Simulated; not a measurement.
Start from SnSe2 in the CdI2 type structure (space group P-3m1, No. 164; layered, stacked along the Cartesian z axis).

```yaml
crystal:
  lattice:
    - [3.79365, 0.00000, 0.00000]
    - [-1.89682, 3.28539, 0.00000]
    - [0.00000, 0.00000, 5.74380]
  atoms:
    - { symbol: Sn, position: [0.00000, 0.00000, 0.00000] }
    - { symbol: Se, position: [0.33333, 0.66667, 0.27602] }
    - { symbol: Se, position: [0.66667, 0.33333, 0.72398] }
```

Computed with Kohn–Sham DFT with the PBEsol-D3(BJ) functional, run with PAW and 420 eV plane waves, no spin-orbit coupling.

For the base:

```
Quantity                            Value
-----------------------------  ----------
Shortest interatomic distance     2.704 Å
Density                        6.42 g/cm³
```

The change: the layers are restacked (one layer a cell, next layer shifted by a/√3 one way, start R-3m; a/√3 is a third of the long diagonal of a hexagonal layer's cell, and shifts in brackets are in units of the in-plane vectors) and relaxed.

Starting cell:

```xyz
3
Lattice="-1.8968 -3.2854 0.0000 -3.7936 0.0000 0.0000 -1.8968 -1.0951 -5.7438" Properties=species:S:1:pos:R:3 pbc="T T T"
Se    -1.8968    -1.0951     0.0000
Sn    -1.8968    -1.0951    -4.1584
Se    -5.6905    -3.2854    -2.5730
```

Task: Estimate the effect on the shortest interatomic distance, energy relative to the base and density.

Result: The shortest interatomic distance falls by 0.003 Å (2.704 Å → 2.701 Å); the energy increases by 0.02 eV/atom (to 0.01 eV only: unlike meshes or grids); the density shrinks by 0.08 g/cm³, from 6.42 g/cm³ to 6.34 g/cm³.

Stability against distortions was not tested. All final runs are without spin polarisation.
